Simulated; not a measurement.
Interstitial C in diamond, relaxed from 2 sites or starts (void with 4C nearest; split with C along <100>); at each charge the lowest end counts.

Computed with PBE, PAW (plane waves to 420 eV). Details: 64-site cell; 2×2×2 shifted k-points; host gap 4.13 eV; charged states image-corrected; energies good to tenths of an eV; flagged in the runs: for some of the defects a doubtful potential alignment, a strain field that reaches the edge of the cell.

```json
[
 {"charge": "+1", "neighbours at the lowest end (Å)": "C 1.28, C 1.41, C 1.41", "corrected energy + q E_VBM, against the first (eV)": "0.00"},
 {"charge": "0", "neighbours at the lowest end (Å)": "C 1.30, C 1.41, C 1.41", "corrected energy + q E_VBM, against the first (eV)": "0.85"},
 {"charge": "−1", "neighbours at the lowest end (Å)": "C 1.29, C 1.41, C 1.41", "corrected energy + q E_VBM, against the first (eV)": "4.25"}
]
```

Charges from +2 to −1 were run. The lines E(q) + q E_F give the stable charge, which changes above the valence-band maximum at (+1/0) at 0.85 eV; (0/−1) at 3.39 eV.
